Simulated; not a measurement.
# Computed paths: interstitial N in beta Ge3N4, charge state -1

System: interstitial N in beta Ge3N4 (charge state -1). All values below come from PBE, PAW (plane waves to 420 eV).

84-site cell at the relaxed PBE lattice, one k-point at (0.250, 0.250, 0.250), smearing 0.01 eV, spin-restricted, no finite-size correction. No zero-point or tunnelling terms. The charge state is imposed; whether it is stable for some Fermi level was not computed. Sites that were not tried may lie lower.

Barriers: single points on a 2×2×2 k-point mesh shifted by half a step along c at the bands' geometries.

```
Route                                        Start site over the lowest site run (eV)  Hop (Å)  Forward barrier (eV)  Backward barrier (eV)              Neighbours at the start                           Neighbours at the saddle  Saddle order  Forward, on the band's own sampling (eV)
-------------------------------------------  ----------------------------------------  -------  --------------------  ---------------------  -----------------------------------  -------------------------------------------------  ------------  ----------------------------------------
several atoms move together, N the farthest                                      0.00     1.11                  0.69                   0.69  Ge at 1.81, Ge at 2.04; N at 1.45 Å  Ge at 1.91, Ge at 1.93, Ge at 2.47; 2 N at 2.04 Å   not checked                                      0.70
```

Paths come from climbing-image nudged elastic band runs.   A further band (several atoms move together, N the farthest, 2.24 Å) gave 1.06 eV forward on its own sampling, 1.31 eV above the lowest site run, but a shoulder points to a second hump between its images, so it is not taken as a result. A further band (several atoms move together, N the farthest, 2.33 Å) gave 0.97 eV forward on its own sampling, 1.31 eV above the lowest site run, but the program raised a doubt about an end point of the band, so it is not taken as a result. A further band (several atoms move together, N the farthest, 2.86 Å) gave 1.34 eV forward on its own sampling, 1.60 eV above the lowest site run, but a shoulder points to a second hump between its images, so it is not taken as a result.
